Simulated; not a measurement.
Consider a 16-atom cell of Zn(S,O) started in the zinc blende structure, site fractions S 0.625, O 0.375, short-range order -0.07 among the nearest mixed sites of the first mixed sublattice (0 is random, a negative value favours unlike neighbours), space group R3m at the end, an ordered arrangement that its symmetry holds. Its start, already relaxed with the learned potential CHGNet, so that volume and bond lengths can be estimated from it:

```xyz
16
Lattice="-0.0074 5.1513 5.1513 5.1439 0.0000 5.1439 5.1439 5.1439 0.0000" Properties=species:S:1:pos:R:3 pbc="T T T"
Zn    -0.2556     0.0057     0.0057
Zn     2.5663     2.8276     0.0057
Zn     2.5663     0.0057     2.8276
Zn     5.0276     2.6883     2.6883
Zn     0.0072     2.5647     2.5647
Zn     2.6941     5.0218     2.4441
Zn     2.6941     2.4441     5.0218
Zn     5.2718     5.0218     5.0218
S      1.3284     1.2436     1.2436
O      3.8827     3.8331     1.2809
O      3.8827     1.2809     3.8331
O      6.4349     3.8331     3.8331
S      1.2846     3.9010     3.9010
S      3.8148     6.4312     3.9010
S      3.8148     3.9010     6.4312
S      6.3873     6.4725     6.4725
```

The mixing enthalpy is taken against the end members in the zinc blende type (which need not be the stable form of ZnO), relaxed in the same cell and mesh.

Levels used, each named beside its values: PBE (plane waves to 420 eV, PAW); HSE06 (plane waves to 420 eV, PAW). Geometries and values that name no level are of the first. No spin–orbit coupling; PBE gaps are too small against experiment. Its k-point mesh 4×4×4, Fermi–Dirac width 0.01 eV. HSE06 ran on meshes of its own (3×3×3); its edges and gaps are taken over the mesh and over extra points off it, mostly where PBE has its edges.

### Question
Estimate the alloy's relaxed volume and bond lengths from the start above, and predict its mixing enthalpy, departure from Vegard's line and gap.

### Answer
* **volume per atom**: 17.03 Å³
* **S–Zn bonds (within 1.22 times the sum of covalent radii)**: 2.313 Å on average, from 2.257 to 2.357 (20)
* **O–Zn bonds (within 1.22 times the sum of covalent radii)**: 2.103 Å on average, from 2.012 to 2.213 (12)
* **mixing enthalpy per site of the mixed sublattice**: 229 meV
* **departure of the mean lattice parameter from Vegard's line**: +0.2 %
* **PBE gap over the mesh and listed points off it**: 0.15 eV
* **HSE06 gap (3×3×3 mesh)**: 1.31 eV
* **gap bowing from this cell (HSE06)**: 6.7 eV
